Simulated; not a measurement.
```xyz
20
Lattice="4.3828 0.0000 0.0000 -2.1914 3.7956 0.0000 0.0000 0.0000 35.3755" Properties=species:S:1:pos:R:3 pbc="T T T"
Zn     0.0000     2.5304    -0.1072
Se     0.0000     2.5304     2.3827
Cd     2.1914     1.2652     3.2666
Se     2.1914     1.2652     5.9531
Cd     0.0000     2.5304     6.8477
Se     0.0000     2.5304     9.5334
Cd     2.1914     1.2652    10.4261
Se     2.1914     1.2652    13.1112
Cd     0.0000     2.5304    14.0033
Se     0.0000     2.5304    16.6882
Cd     2.1914     1.2652    17.5802
Se     2.1914     1.2652    20.2649
Cd     0.0000     2.5304    21.1569
Se     0.0000     2.5304    23.8416
Cd     2.1914     1.2652    24.7338
Se     2.1914     1.2652    27.4187
Cd     0.0000     2.5304    28.3118
Se     0.0000     2.5304    30.9974
Cd     2.1914     1.2652    31.8963
Se     2.1914     1.2652    34.5895
```

Computed with PBE (plane waves to 420 eV, PAW). Scalar-relativistic, without spin–orbit coupling; PBE gaps are too small against experiment. Its k-point mesh 6×6×1, Fermi–Dirac width 0.01 eV.

Q: This cell holds two materials in layers. Name them, and give its gap.

A: A (0001) superlattice of 1 layers of ZnSe and 9 of CdSe (both in the wurtzite type), in-plane lattice that of CdSe; the cell holds Zn1Se10Cd9 (ZnSe held in this type, which need not be the stable form).
| Quantity | Result |
|---|---|
| strain of bulk ZnSe held on this lattice, in plane and along the normal | +8.28 %, then -4.21 % |
| PBE gap of the superlattice over the mesh and listed points off it | 0.53 eV |
